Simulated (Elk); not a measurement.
**Converging the basis cutoff: Mo (Im-3m, 1 atom in the cell)**

```yaml
crystal:
  lattice:
    - [-1.56713, 1.56713, 1.56713]
    - [1.56713, -1.56713, 1.56713]
    - [1.56713, 1.56713, -1.56713]
  atoms:
    - { symbol: Mo, position: [0.00000, 0.00000, 0.00000] }
```

Level of theory: LDA (PW92), all-electron FP-LAPW, Elk's shipped species files, APW+lo basis with extra local orbitals run with Elk.

Base settings: xctype = 3; rgkmax = 7.5; stype = 3; swidth = 0.00367493 Ha; ngridk = 11 11 11; gmaxvr = 16 1/bohr; nxlo = 2; lorbcnd = true; rmtscf = 0.93; lmaxi = 2.

The second cell is the first with its lattice scaled by 0.98.

The mesh stays at the base's, so the ladder's end is converged at best in this setting alone.

Only quantities that move along the ladder and can be compared are tabulated.

The starting cell has typed, rounded lattice constants, without a prior relaxation at this level. Its lattice was rescaled by up to half a per cent. Spin polarisation is off. Values depend on the basis (sphere radii, cutoffs, local orbitals), which need not be converged.

```csv
rgkmax,free energy less the last step's (meV/atom),energy of the compressed cell less the first (meV/atom)
4.44,5271.99,-97.75
4.74,4044.47,-174.82
5.03,3109.65,-186.63
5.3,2367.27,-132.59
5.56,1760.25,-41.43
5.81,1305.77,-67.35
6.27,687.72,-6.41
6.71,339.37,8.06
7.12,164.15,14.16
7.5,85.83,12.42
7.87,46.16,14.33
8.22,24.42,14.71
8.71,9.29,15.62
9.19,2.99,16.05
9.92,0.00,16.41
```

Coarsest rgkmax that holds the free energy within 5 meV/atom: not settled: the last two steps still differ by 3.0 meV/atom, over half the tolerance, so the ladder does not show it.

State of the energy of the compressed cell less the first at the end of the ladder: still drifting one way, by 0.79 meV/atom over the last two steps, so the last step is no safe reference.
